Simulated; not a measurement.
Cell and atoms of amorphous Si32O70 on silicon (001): Atoms 1 to 72 are the crystal's; the lateral cell is the crystal's, and c was relaxed.

```xyz
174
Lattice="11.6036 0.0000 0.0000 0.0000 11.6036 0.0000 0.0000 0.0000 22.8174" Properties=species:S:1:pos:R:3 pbc="T T T"
Si     2.1901     2.3303    22.7541
Si     1.5132     6.2269     0.1010
Si     1.9633    10.0423     0.2943
Si     6.3533     1.9381     0.5758
Si     5.9585     5.3747     0.0542
Si     6.0015    10.0841    22.7483
Si     9.3780     1.7338    22.8098
Si    10.6868     6.2632     0.1733
Si     9.1485     9.8998     0.3626
Si     2.0465     0.4441     1.4954
Si     2.0023     4.2048     1.3684
Si     2.0705     8.0239     1.5249
Si     5.8904     0.0092     1.6974
Si     6.0988     3.8730     1.8056
Si     5.7156     7.4589     1.3083
Si     9.6467     0.1459     1.6755
Si     9.9776     4.3653     1.4867
Si     9.8238     7.9846     1.5065
Si     0.0846     0.2917     2.8521
Si     0.1915     4.1682     2.9368
Si     0.1239     8.0755     2.8826
Si     3.9096     0.1225     2.9049
Si     3.9634     3.9460     2.8367
Si     3.9481     7.7319     2.8658
Si     7.7748     0.0690     3.0869
Si     8.0628     4.0417     2.9895
Si     7.7532     7.7789     2.6845
Si     0.0278     2.1577     4.2588
Si     0.0788     6.1250     4.2521
Si     0.1206     9.9418     4.2357
Si     3.9545     2.0296     4.2721
Si     3.9044     5.8513     4.2237
Si     3.9040     9.7408     4.1691
Si     7.8353     2.0583     4.3452
Si     7.8427     5.9988     4.2232
Si     7.7629     9.6534     4.2572
Si     1.9792     1.9471     5.5596
Si     1.9991     5.9537     5.5782
Si     2.0241     9.7377     5.5987
Si     5.8861     2.1042     5.7034
Si     5.8740     6.0194     5.5001
Si     5.7679     9.7894     5.5820
Si     9.7266     2.0014     5.7025
Si     9.7307     5.9972     5.6248
Si     9.7694     9.7443     5.5336
Si     1.8968     0.0320     7.0038
Si     1.8980     3.9278     6.7682
Si     2.2325     7.8278     6.9636
Si     5.8312     0.0698     7.0384
Si     5.8728     4.1723     6.8800
Si     5.8888     7.8744     6.9627
Si     9.6757    11.5848     6.9865
Si     9.6468     4.0071     6.9290
Si     9.7885     7.9029     7.0080
Si    11.5242    11.5473     8.4585
Si     0.0051     3.8685     8.1603
Si     0.2302     7.7935     8.1352
Si     3.8413    11.4203     8.3450
Si     3.8538     4.0366     8.0413
Si     4.4224     7.5365     8.8791
Si     7.7727    10.9439     8.2318
Si     7.7522     4.2883     8.3000
Si     7.8089     8.4813     8.2491
Si     7.5276     0.1401    10.4375
Si     0.4263     5.8238     9.3347
Si     0.4507     9.5319     9.6648
Si     3.2827     1.5551     9.7929
Si     3.4882     5.4960     9.8021
Si     3.6269     9.5752     9.7466
Si     7.3400     3.1448    10.2943
Si     7.6908     5.4540    10.5602
Si     6.5619     7.4838    10.0790
Si     8.1985     9.1348    16.8799
Si    10.8629     2.8506    12.6691
Si     7.5645     3.1577    18.3112
Si     5.2378     9.0960    12.2642
Si     4.2373     3.1258    21.6074
Si     2.1563    10.9338    16.8600
Si    11.1322     7.6774    16.8923
Si    10.7610     8.7619    12.5414
Si     4.8888     5.4159    16.1702
Si    10.5851     6.8621    20.6878
Si     3.8123     7.8177    14.5642
Si     3.9535     1.8422    18.9823
Si     7.7492     5.5476    20.2800
Si     0.0859     2.0111     9.6224
Si     5.9401     9.8776    15.0476
Si     5.4382     2.7453    14.6466
Si     4.7338     0.8983    16.0974
Si     3.3371     8.8356    19.1402
Si     8.8901     0.6457    17.2242
Si     8.7566    10.8529    12.1829
Si    11.1529     9.8723    21.1189
Si     8.3246     1.5427    14.2113
Si     3.9710    10.6238    20.6022
Si     0.7925     8.7961    15.1040
Si    10.3126     5.8360    11.9882
Si     2.6179     4.4236    18.2652
Si     4.5131     3.2207    11.7456
Si     0.1334     1.5606    17.7646
Si     0.5165     4.5800    17.1717
Si    11.5093     1.1845    20.6981
Si     6.0995     7.3017    18.2682
Si     1.8812     6.5714    20.3793
O      4.6433     7.9778    18.5959
O      8.3609     0.0524    13.5538
O      0.1263     9.3582    13.7001
O      8.4709    10.6798    17.3713
O      1.7061     1.9552     9.8390
O      7.3556     9.1929    15.4743
O      0.5282     9.6103    22.3963
O     10.8747     5.8711    10.4846
O      0.1293    11.1846    20.3135
O      9.2340     9.3673    12.6927
O      5.9728     6.3351    16.9551
O      7.2865     5.4881    21.8569
O      4.6834     4.6861    21.9962
O      4.1159     2.5938     8.8318
O      5.4935    10.5964    21.2491
O     10.5138     0.6458    17.2692
O      6.8936     2.2999    14.0292
O      2.0261     9.5979    10.1517
O     10.8337     4.4967    12.7542
O      0.0475     3.0378    16.9310
O      5.2018     1.9776    22.2334
O      0.2948     6.1643    19.9226
O     11.5658     2.0304    19.3060
O      5.9477     2.8652    11.0904
O      7.9810     4.0214    19.6946
O      6.4790     8.3349    11.5271
O      2.2179     8.0255    14.7923
O      2.6857     5.2937    19.6364
O     10.9378     8.4584    20.3280
O      8.3048     1.6360    18.4099
O      4.6288     2.9399    19.9916
O      8.5197     1.3497    15.8055
O      1.1136    10.2273    15.8559
O      4.6817     8.8963    15.4611
O      3.6394     1.8939    11.3642
O      9.1585     6.3701    20.0402
O      4.3785     9.9503    11.1854
O      3.7230     4.9312    17.2120
O      6.5615     6.3655    19.5159
O      1.8922     5.7872    10.1106
O      8.1607     1.7298    10.4865
O      1.0442     1.8314    21.6547
O      3.6399     0.4664    19.8250
O      4.0176     4.6938    11.1839
O      4.1726     6.2903    15.0049
O      2.9683    10.4426    21.8695
O      3.3117     0.0882    15.9685
O      9.4923     2.4038    13.4702
O      5.8646    10.0733    13.4240
O      5.8551    11.3253    15.8125
O      9.5494     8.2363    16.6428
O      4.2363     8.0143    12.9996
O      2.7094     9.7760    17.8976
O      4.5211     3.2266    13.3800
O      4.8485     1.4437    17.6694
O     11.2259     9.2204    11.0576
O      8.7019     5.9238    11.7990
O      1.4306     0.5988    17.6014
O      9.6895    10.2456    21.6671
O      7.7783     1.9357    22.5543
O      2.6791     2.7920    18.4519
O     10.7833     7.1543    12.8109
O      5.2395     8.6568     0.2275
O     11.2738     5.8423    16.6774
O     10.9605     2.3048    11.1065
O      7.5724     9.6705    22.7724
O     10.1015     3.1413     0.3848
O     10.0469     1.3558    21.3650
O      7.2336     8.4409    18.0086
O      5.6096     4.0960    15.5665
```

Level of theory: PBE, scalar-relativistic without spin-orbit coupling (plane waves to 420 eV, PAW).

The film was packed at random, melted and quenched on the CHGNet potential while the crystal's atoms were held, annealed with the faces free, and all was then relaxed with DFT. O atoms were pushed apart under 1.9 Å during the dynamics, to hinder bonds among them. The hot cell started wider than the set density and was brought back towards it in steps. It is the lowest in DFT energy of 4 quenches. It is a model cell: composition and starting density were chosen by hand. No dispersion term was used.

Cut-offs for bonds: Si-Si 2.60 Å, Si-O 1.94 Å, O-O 1.58 Å. Two cations that share two anions don't count as bonded, nor two that share one unless they lie closer than Si-Si 2.38 Å.

Question: Which bonds join crystal and film, and how many per nm² of interface (two interfaces a cell)?

Answer: Si-O: 34 (12.6 per nm²), Si-Si: 6 (2.2 per nm²).

Question: Give the coordination and bond lengths of the film's atoms.

Answer: 
```json
{
  "Mean coordination of Si by anions": "3.31 (7 with 2, 8 with 3, 17 with 4); 14 close contacts or bonds to cations besides",
  "Mean coordination of O": "2.00 (70 with 2)",
  "Mean Si-O bond": "1.643 Å (spread 0.029 Å)",
  "Mean Si-Si bond": "2.419 Å (spread 0.065 Å)",
  "Bond angle at Si": "mean 109.5°, spread 6.2°",
  "Bond angle at O": "mean 143.2°, spread 13.3°"
}
```

Question: How many Si atoms have 0, 1, 2, 3 and 4 or more oxygen neighbours?

Answer: 0: 53, 1: 7, 2: 16, 3: 11, 4: 17.
